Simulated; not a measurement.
Candidate structures of NbON, relaxed level by level: NbON (C2/m, No. 12, 12 atoms in the cell; start mp-754752; a measured phase of this formula has another space group); NbON (I4₁md, No. 109, 6 atoms in the cell; start mp-752463; a measured phase of this formula has another space group); NbON (P1, No. 1, 24 atoms in the cell; start mp-781710; a measured phase of this formula has another space group); NbON (model structure, Pca2₁, No. 29, 12 atoms in the cell). Levels: LDA (PAW), PBEsol (plane waves, PAW).

Task: Rank the structures in energy at 0 K, level by level.

Result: Lowest: LDA, NbON (P1, No. 1, 24 atoms in the cell; start mp-781710; a measured phase of this formula has another space group); PBEsol, NbON (P1, No. 1, 24 atoms in the cell; start mp-781710; a measured phase of this formula has another space group). Energies above the lowest of these candidates, meV/atom:

```
structure                                                                                                              LDA  PBEsol
---------------------------------------------------------------------------------------------------------------------  ---  ------
NbON (P1, No. 1, 24 atoms in the cell; start mp-781710; a measured phase of this formula has another space group)        0       0
NbON (model structure, Pca2₁, No. 29, 12 atoms in the cell)                                                             25      26
NbON (C2/m, No. 12, 12 atoms in the cell; start mp-754752; a measured phase of this formula has another space group)    92      56
NbON (I4₁md, No. 109, 6 atoms in the cell; start mp-752463; a measured phase of this formula has another space group)  122      90
```

All these levels agree on the lowest structure.

Static-lattice energies; unlike cells have unlike k meshes, which leaves some meV/atom of uncertainty, and other structures than these can lie lower.

Note: the relaxations could not lower a start's symmetry, so the C2/m, I4₁md and Pca2₁ cells can be saddle points above distorted ones; the P1 cell has no symmetry to hold it.

A model structure was made by putting elements into a prototype or built by hand; it is no filed structure, need not be a known phase, and can be a saddle point held by its symmetry.

A start named mp-… is a Materials Project structure, which need not be a measured phase.
